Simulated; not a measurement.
A self-consistent single point of CrCdF₆ (P1, 8 atoms in the cell) with the unnamed code.

Method: LDA (PW92), default PAW files made with PBE (plane waves; the unnamed code).

```yaml
crystal:
  lattice:
    - [2.54277, 1.46807, 4.70429]
    - [-2.54277, 1.46807, 4.70429]
    - [0.00000, -2.93614, 4.70429]
  atoms:
    - { symbol: Cr, position: [0.99987, 0.99114, 0.00323], spin: 3.0 }
    - { symbol: Cd, position: [0.49552, 0.51519, 0.48796] }
    - { symbol: F, position: [0.61351, 0.22343, 0.93242] }
    - { symbol: F, position: [0.37452, 0.79868, 0.06720] }
    - { symbol: F, position: [0.93367, 0.61487, 0.21965] }
    - { symbol: F, position: [0.06748, 0.37036, 0.78848] }
    - { symbol: F, position: [0.21228, 0.93645, 0.62330] }
    - { symbol: F, position: [0.80315, 0.04988, 0.37776] }
```
(The spins are starting values, not results.)

Reference input (self-consistent single point, DFT, LDA (PW92), plane waves, default PAW files made with PBE): basis.ecutwfc = 420 eV; kpoints.mp_grid.grid = 4 4 4; kpoints.mp_grid.shift = 0.5 0.5 0.5; hamiltonian.xc = lda; hamiltonian.pseudopotentials = {kind: paw} (the program's default PAW files); magnetization.spin_polarized = true; scf.occupations.method = methfessel_paxton; scf.occupations.width = 0.05 eV. This run's input differs from it in these lines:

Unnamed-code input:
```diff
@@ -25,3 +25,3 @@
 scf:
-  occupations: { method: methfessel_paxton, width: 0.05 eV }
+  occupations: { method: methfessel_paxton, width: 0.2 eV }
 output:
```

Output (repeated stretches shortened):

```
SCF iter   1: F=—  HF=-16214.746461 eV  |F-HF|=—  |Δ(HF+E_count)|=         —  Δρ=8.93e-2 (↑8.63e-2 ↓8.93e-2)  dr2=2.77e1  dr2_m=3.06e-1  M=2.000 μB ∫|m|=2.172 μB  β_m=0.30  ethr=3.10e-3  ⟨swp⟩=6.0  Hψ=11888  notcnv=0  defer=4
Mixer restart at iter 1: flushing history
all-band conjugate gradients solve this SCF's bands
preconditioner: auto → Kerker (q_TF=auto, 2.584 Å⁻¹)
   [... lines left out ...]
SCF iter  17: F=—  HF=-16204.940801 eV  |F-HF|=—  |Δ(HF+E_count)|=   2.24e-8  S|Δr|=    0.00e0  Δρ=1.26e-5 (↑1.26e-5 ↓4.89e-6)  dr2=2.32e-7  dr2_m=3.15e-8  M=2.000 μB ∫|m|=2.150 μB  β_m=0.69  ethr=1.06e-9  ⟨swp⟩=1.5  Hψ=3958  notcnv=0  defer=231
SCF iter  18: F=-16204.940801 eV  HF=-16204.940801 eV  |F-HF|=1.56e-8  |Δ(HF+E_count)|=   8.70e-9  S|Δr|=    0.00e0  Δρ=4.77e-6 (↑4.77e-6 ↓2.53e-6)  dr2=4.03e-8  dr2_m=5.07e-9  M=2.000 μB ∫|m|=2.150 μB  ethr=1.32e-10  ⟨swp⟩=11.0  Hψ=11690  notcnv=0
SCF 1 converged in 18 iterations: F = -16204.940801 eV  dr2 = 4.03e-8
Stability not checked (fill_not_monotonic)
Magnetization: 2.0000 μB (39.0000 up, 37.0000 down)
Absolute magnetization: 2.1603 μB (∫|ρ↑−ρ↓|, with the PAW one-centre terms)
Spin contamination: 0.0310 ħ² per cell (⟨S²⟩ above its minimum at these occupations)
Per-site moments (μB) at R_I (Å): [(1.5940439430594016, 0.7556990922033645), (0.0003571458797879194, 0.894906577765402), (0.005179791402948625, 0.78202238735231), (0.007799992200326069, 0.7636120603799039), (0.008986843548326259, [...]
Free energy (F): -16204.940801 eV
Internal energy: -16204.894054 eV  (E = F + TS)
   [... lines left out ...]
Fermi energy:    4.247671 eV
   [... lines left out ...]
  atom   8  F     -0.29315423     0.50377046    -0.41195560
--- Stress (GPa, compression-positive) ---
       -8.305796       0.744264      -0.834239
        0.744282      -8.129803      -0.331669
       -0.834243      -0.331669      -8.798748
  P = ⅓ Tr σ = -8.4114 GPa (-84.114 kbar)
  The stress holds the Pulay correction. Without it, at fixed plane waves, as pw.x and ABINIT print it: P = -9.4608 GPa
```

The run converged in 18 iterations. Against the reference run the free energy drops by 2.3 meV/atom, the pressure moves little (-8.48 to -8.41 GPa), the largest force goes from 1.158 to 1.172 eV/Å and the size of the net moment stays at 0.25 μB/atom.

The starting cell comes from a database of computed structures (which also holds hypothetical and non-ambient phases and stackings), without a prior relaxation at this level. Its atoms were displaced at random from the sites of space group no. 148. With one magnetic atom in the cell only a parallel order is possible. With a pressure of about -8 GPa the cell is away from its equilibrium volume at this level. Forces in this geometry exceed 1 eV/Å. The unnamed code's pressure includes its estimate of the finite-basis (Pulay) stress. Without the estimate this run gives -9.46 GPa.

Cost on one core of a shared machine: roughly 50 s.
